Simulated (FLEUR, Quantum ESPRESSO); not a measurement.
ErBPd₂Rh (P4/mmm, 5 atoms in the cell) computed with different codes at matched settings

Self-consistent single point.

```xyz
5
Lattice="4.3155 0.0000 0.0000 0.0000 4.3155 0.0000 0.0000 0.0000 4.1660" Properties=species:S:1:pos:R:3 pbc="T T T"
Er     0.0000     0.0000     0.0000
B      2.1577     2.1577     2.0830
Pd     2.1577     0.0000     2.0830
Pd     0.0000     2.1577     2.0830
Rh     2.1577     2.1577     0.0000
```
Moments meant for the start (each program seeds them in its own way, FLEUR with 2.0 on Er; μB, in the order of the atoms Er B Pd Pd Rh): 3.0 0.0 0.0 0.0 0.0.

All programs got the same cell, k-point mesh and kind of occupations (in Quantum ESPRESSO's words: occupations = smearing; smearing = fermi-dirac; degauss = 0.0036749 Ry; nspin = 2; K_POINTS = automatic 5 5 5 0 0 0); potentials, basis and cutoffs are each program's usual ones.

| code | model | size of the net moment (μB/atom) | cutoff |
|---|---|---|---|
| Quantum ESPRESSO | LDA (PZ), SSSP 1.1.2 efficiency (PBE) pseudopotentials | 0.50 | 60 Ry |
| FLEUR | LDA (Perdew-Zunger), all-electron FLAPW (FLEUR), scalar-relativistic valence | 0.49 | Kmax 4.5 1/bohr |

The spread over the programs that give each value: size of the net moment within 0.01 μB/atom.

The starting cell comes from a database of computed structures (which also holds hypothetical and non-ambient phases and stackings), without a prior relaxation at this level. On Quantum ESPRESSO's run: Spin-orbit coupling is off. With one magnetic atom in the cell only a parallel order is possible. With U or open f shells several self-consistent states can exist. The f electrons are in the valence without U or exact exchange, which can misplace them near the Fermi level. Spin-orbit terms, which matter for f shells, are left out. With a pressure of about -11 GPa the cell is away from its equilibrium volume at this level.

Question: Why do the programs differ, and what cannot be compared?

Answer: Differences of this kind can come from the potentials, where these differ, and from what each basis and cutoff leave unconverged. The valence holds different numbers of electrons (Quantum ESPRESSO 78, FLEUR 72). The zero of total energies and Fermi levels follows the potentials and each program's conventions, so they are not compared here. FLEUR treats all electrons, but the usual bases taken here (sphere radii, linearisation, local orbitals, empty states) were not tested for convergence, so the values are no reference for the others. Site moments depend on each program's spheres or projections; the total moment of the cell does not.

Left out of this page: unnamed code (with a known weakness of the program); GPAW and Elk (failed or unconverged).
